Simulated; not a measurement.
Starting geometry of a relaxation of a model of amorphous W30N20, as a machine-learned potential (CHGNet) left it. It is a model cell: composition and starting density were chosen by hand, and all elements were melted together. Formal charges leave 120 electrons over.

```xyz
50
Lattice="8.5843 0.0000 0.0000 0.0000 8.5843 0.0000 0.0000 0.0000 8.5843" Properties=species:S:1:pos:R:3 pbc="T T T"
W      4.7623     3.8993     3.1560
W      8.0692     6.1982     5.7901
W      2.5646     7.0450     4.6609
W      5.4043     7.5686     5.2940
W      3.0653     4.2267     5.5415
W      2.7539     2.1897     7.3565
W      2.9771     2.1473     1.7815
W      6.8996     1.0817     2.9307
W      6.8101     8.1527     7.9761
W      7.6546     3.3978     4.1909
W      2.9091     6.1430     1.8667
W      4.1245     8.4426     2.9349
W      5.7045     6.2690     1.8971
W      8.4996     5.9985     2.5034
W      6.1637     2.2295     7.8050
W      1.2108     8.4610     2.6811
W      0.7435     7.1362     8.4915
W      4.6002     6.4185     7.8277
W      3.1418     8.5145     0.3304
W      4.5278     4.0029     0.3001
W      4.9828     1.9788     5.0592
W      7.1727     5.2041     8.2505
W      0.4117     1.3162     0.1208
W      2.1370     1.6487     4.5000
W      0.0915     3.2586     6.7508
W      5.8571     4.5930     5.9676
W      7.4537     3.4116     1.4534
W      1.5574     4.0248     3.0240
W      0.5474     0.0725     5.8529
W      1.6352     4.3615     0.1494
N      6.8533     2.5863     5.9082
N      4.4566     3.2770     6.7707
N      0.5036     5.2852     7.2642
N      5.0888     7.8906     0.6464
N      4.0759     6.0631     5.8912
N      0.5320     7.0644     4.2096
N      7.5194     6.8820     0.9268
N      0.9469     2.8353     1.4375
N      1.1127     3.5439     4.9669
N      6.7408     4.7749     2.9351
N      7.1864     8.0985     5.9434
N      2.6376     6.3521     8.3722
N      0.0514     1.1820     4.0343
N      7.0089     1.2840     0.8938
N      6.0974     7.8445     3.3189
N      3.1257     5.2017     3.7197
N      1.7673     0.2370     7.4517
N      4.8889     1.8191     2.9112
N      3.7541     0.2573     5.0193
N      4.2592     1.8237     0.1486
```

Level of theory: PBE, scalar-relativistic without spin-orbit coupling (plane waves to 420 eV, PAW). Sampling: one k-point at (1/4, 1/4, 1/4); Fermi-Dirac width 0.1 eV; no spin polarisation. One k-point is coarse where levels lie close to the Fermi energy, as here: forces can move by some tenths of an eV/Å on a denser mesh. The cell may change its volume, not its shape.

Neighbours within W-W 3.04 Å, W-N 2.52 Å, N-N 1.70 Å count as bonded. Two cations that share two anions don't count as bonded, nor two that share one unless they lie closer than W-W 2.95 Å.

Problem. What does the relaxation do?

Solution. The energy falls by 46 meV/atom in 26 steps, and the largest force component goes from 1.60 to 0.020 eV/Å. Self-consistency was reached. The volume changes by +0.5 %, to 635.9 Å³ (the energy change holds a step of up to some meV/atom where a fresh plane-wave basis is taken at the new cell). Stress components of up to 4.7 GPa stay. Mean coordination at one set of cut-offs (metal atoms count anions alone where O, N, F or Cl are present): W 3.27 to 3.07, N 4.90 to 4.60.

Problem. How do the atoms move (Å, apart from the cell's own change and a common shift)?

Solution. 
```csv
atom,dx,dy,dz
W10,-0.28,0.41,0.10
N34,0.16,-0.01,-0.39
N42,-0.21,-0.35,0.01
N43,0.16,-0.31,-0.10
W2,0.29,-0.10,-0.19
N36,0.19,-0.13,-0.27
N44,0.08,0.14,0.31
N41,0.18,-0.24,-0.14
W29,0.02,0.14,0.30
N39,-0.17,-0.24,-0.14
N33,-0.12,-0.28,-0.12
N32,-0.28,0.10,-0.13
W12,0.04,0.26,0.19
W13,-0.12,0.30,-0.02
W15,0.24,-0.03,0.19
W5,-0.29,0.05,-0.08
W9,0.14,-0.11,-0.23
W19,0.25,0.09,0.10
W18,-0.26,-0.02,0.03
N48,-0.02,0.23,0.13
W26,-0.22,0.06,0.12
N47,0.11,-0.11,0.21
W8,0.08,0.10,0.22
W25,0.05,-0.21,-0.13
N40,-0.11,0.16,-0.16
W4,0.12,-0.09,-0.19
W17,0.07,0.03,0.23
N31,-0.14,0.17,0.09
W30,-0.19,-0.11,-0.02
W1,-0.04,0.21,-0.04
W16,0.17,-0.04,-0.11
N45,0.15,0.04,-0.11
N37,-0.05,-0.07,-0.17
N49,0.00,-0.06,0.15
W24,-0.04,-0.09,0.09
W27,0.09,0.08,0.07
N50,0.12,0.05,0.00
W28,-0.10,-0.02,0.06
N38,-0.03,-0.01,0.11
W7,-0.07,0.07,-0.05
W21,-0.02,-0.06,0.08
W3,0.02,0.04,0.09
W14,-0.08,0.03,-0.03
N46,-0.09,0.03,-0.02
W20,0.09,-0.01,0.03
W23,0.00,-0.03,0.09
W22,0.01,0.00,-0.08
W11,0.05,-0.04,-0.03
W6,0.05,-0.04,0.01
N35,0.01,0.04,-0.02
```
